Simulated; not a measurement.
Base system: ZnS in the wurtzite structure (space group P6_3mc, No. 186).

```
CELL_PARAMETERS angstrom
      3.84514     0.00000     0.00000
     -1.92257     3.32999     0.00000
      0.00000     0.00000     6.30573
ATOMIC_POSITIONS crystal
  Zn 0.66667 0.33333 0.99985
  Zn 0.33333 0.66667 0.49985
  S  0.66667 0.33333 0.62535
  S  0.33333 0.66667 0.12535
```

Cartesian axes are those of the cell as printed.

The values are results of PBE, no spin-orbit coupling, earlier PAW set, not measurements.

The change: the cell is stretched by 1.40 % along x with no lateral relaxation, atoms relaxed at fixed cell.

### Question
Predict the stress tensor and what it implies for the stiffness.

### Answer
Stress of the strained cell less that of the base (GPa, compression positive):
```
  -1.57    0.00    0.00
   0.00   -0.69    0.00
   0.00    0.00   -0.51
```

Then −Δσ_ii/ε with ε = 0.0140 gives secant stiffness values (nonlinear terms included at this strain): C11 ≈ 112 GPa, C12 ≈ 49 GPa and C13 ≈ 37 GPa.

No phonon test of stability was made.
